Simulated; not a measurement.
Point defect N interstitial in metastable zinc-blende GaN

All values below come from PBE, PAW (plane waves to 420 eV). Cell: 64 sites, 2×2×2; final energies on a 2×2×2 shifted mesh. Site at the start: void with 4Ga nearest. Charged cells carry a point-charge image correction with potential alignment at far atoms. Dielectric constants: PBE linear response of the host. Host gap at this level: 1.54 eV. A cell of this size leaves errors of a few tenths of an eV. PBE underestimates the host's gap, which shifts levels and can delocalise carriers. Spin–orbit coupling is left out. Each state is the lowest found from its start.

Formation energies E_f are given with the Fermi level at the valence-band maximum. Chemical conditions: Ga-rich (Δμ(N) = -0.87 eV; only phases computed here count, gases as isolated molecules at 0 K); N-rich (Δμ(N) = 0.00 eV; only phases computed here count, gases as isolated molecules at 0 K). Reference phases: N: N2 molecule in a box.

The name describes the start; the neighbours show where the atoms ended.

Charges from +2 to −2 were run; one beyond them could lie lower near a band edge.

```tsv
charge	moment (μB)	largest move off a lattice site (Å)	neighbours of the last N atom of the defect at the end (Å)	image correction with alignment (eV)	E_f, Ga-rich (eV)	E_f, N-rich (eV)	above the lowest spin state (eV)
+2†	1.0	0.60	N 1.20, Ga 2.06, Ga 2.06	0.94	–	–	0.00
+1	2.0	0.63	N 1.27, Ga 1.96, Ga 1.96, Ga 2.71, Ga 2.71	0.30	4.22	3.35	0.00
+1	not spin-polarised	0.63	N 1.27, Ga 1.95, Ga 1.95, Ga 2.70, Ga 2.70	0.29	4.81	3.93	0.58
0	3.0	0.13	Ga 2.00, Ga 2.00, Ga 2.00, Ga 2.00	0.00	8.38	7.50	0.00
−1	not spin-polarised	0.79	N 1.52, Ga 1.82, Ga 2.01, Ga 2.01, N 2.61, N 2.81, N 2.81	0.06	7.71	6.83	0.00
−2*	fractional	0.79	N 1.52, Ga 1.83, Ga 2.01, Ga 2.01, N 2.61, N 2.82, N 2.82	–	–	–	0.00
```

* At this level the carrier isn't localised at the defect: at charge −2 electrons occupy the conduction band. Such a state is shallow or no state of the defect, and this cell gives it no level.

† Not settled in this cell, so no level is given: charge +2: level within 0.1 eV of a band edge or past it.

Starting moments that weren't kept: charge 0 began with 1 μB and ended with 3.0; charge −2 began with 1 μB and ended with 0.1.

Not the lowest form: the same atoms on another site or from another start ended lower, by 2.67 eV at charge 0. At charge 0 the N atom stayed in the void with four Ga neighbours, while at the other charges it paired with a lattice N atom.

No transition levels are given: those to and from charge 0 would join two different structures, and the neutral one is not the lowest.

Flagged in the runs: a strain field that reaches the edge of the cell.
